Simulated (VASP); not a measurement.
# ZnO: energy against strain

ZnO (wurtzite, P6_3mc, 12.401 Å³/atom and stress up to 0.16 GPa in the relaxed cell, c along z) under a strain ε along a direction in the basal plane (axis x), the other axes held. PBE in VASP (plane waves, PAW), 600 eV, 12×12×6 Γ-centred mesh, Gaussian smearing 0.05 eV; ions are relaxed, or left where forces stay under 0.02 eV/Å, within the symmetry of each cell.

Here s stands for strain and y for E less E0.

| strain (%) | E less E0 (meV/atom) |
|---|---|
| -1.50 | 1.92 |
| -1.00 | 0.91 |
| -0.50 | 0.27 |
| 0.00 | 0.00 |
| 0.50 | 0.09 |
| 1.00 | 0.54 |
| 1.50 | 1.35 |
| 3.00 | ? |

Taking a parabola for y over the 7 complete rows: Least squares gives y = -0.001 - 0.1879·s + 0.7271·s². Residuals (row less fit): 0.003, -0.004, -0.005, 0.001, 0.003, 0.002, -0.003; standard error 0.004 (degrees of freedom: 4). Twice the quadratic coefficient over the volume, 2 × 0.7271 meV × 10⁴ × 0.1602 / 12.401 Å³, is the elastic constant C11 = 187.9 ± 0.5 GPa (± standard error of the fit, which holds the terms cut off).

Q: Predict the withheld y at s = 3.00 from the fit, and compare with the calculation.

A: y = -0.001 - 0.1879 × 3.0 + 0.7271 × 3.0² = 5.979 meV/atom. The calculation gives 5.86 meV/atom, 0.119 meV/atom below the prediction (2.0 % of the range of y in the table). The row lies outside the fitted rows, so this is an extrapolation. The scatter of the fitted rows lies at the last printed digit.

A polynomial of degree 3 through the 12 other runs of the series gives 5.86 there, so most of the miss is curvature that the fit leaves out. Rows are the converged runs of the series near zero and its far end, less any whose ions stayed unrelaxed beside relaxed ones; series whose fitted rows scatter by over a few per cent of the range, as at a crossing or softening among them, aren't shown in this form. Most that stay on the fit to the last digits aren't either.
